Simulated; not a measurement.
**Effect of O on a Ga site (antisite), symmetric start on Ga2O3**

Start from a 20-atom supercell of Ga$_{2}$O$_{3}$ in the corundum structure (space group R-3c, No. 167; a = 5.058 Å, c = 13.623 Å (hexagonal axes)) at its relaxed geometry.

The change: a neutral O on a Ga site (antisite), symmetric start, atoms relaxed at fixed cell.

Level of theory: PBE, PAW, 420 eV (no SOC). Settings: 5×4×5 k-points, 0.01 eV Fermi–Dirac smearing.

The pressure goes from zero to 6.5 GPa and the gap of the supercell drops by 1.70 eV, from 2.41 eV to 0.71 eV. The total moment of the cell comes out as 1.0 μB and the energy gained by relaxation comes out as 2.82 eV. The largest displacement of a host atom from its site in the perfect cell is about 0.8 Å.

Final structure:

```xyz
20
Lattice="5.0577 0.0000 0.0000 0.0000 5.8401 4.5411 0.0000 -2.9201 4.5411" Properties=species:S:1:pos:R:3 pbc="T T T"
O     -0.1128     0.0582     5.5796
Ga     2.5742     4.3888     4.8787
Ga    -0.0334    -0.1674     2.2003
Ga     2.5980     1.4225     6.5167
Ga     0.0421     2.8439     4.2455
Ga     2.6476    -1.3851     4.0433
Ga     0.0651     2.8197     7.1319
Ga     2.6676     1.4890     2.6316
O      4.0848     4.2859     3.3263
O      1.6603     0.0217     3.1275
O      4.3898     1.3603     3.2753
O      1.7841     2.8495     8.0506
O      1.7847     3.0624     3.4116
O      4.3298    -1.4980     3.3170
O      0.4929     1.9574     0.8665
O      3.5591     2.8398     5.6158
O      0.9003     1.7356     5.7159
O      3.4366     0.0953     1.0831
O      2.7897    -0.3065     5.6220
O      0.8010     4.2476     5.6409
```

In so small a cell the defect repeats every few ångströms: this is an ordered compound, not a dilute defect. The defect started on the ideal Ga site, but the added O moved off it and bonded to a neighbouring O at 1.20 Å; other local minima may exist. Another magnetic solution may exist for the defect. The defect cell is spin-polarised and ends with 1.0 μB.
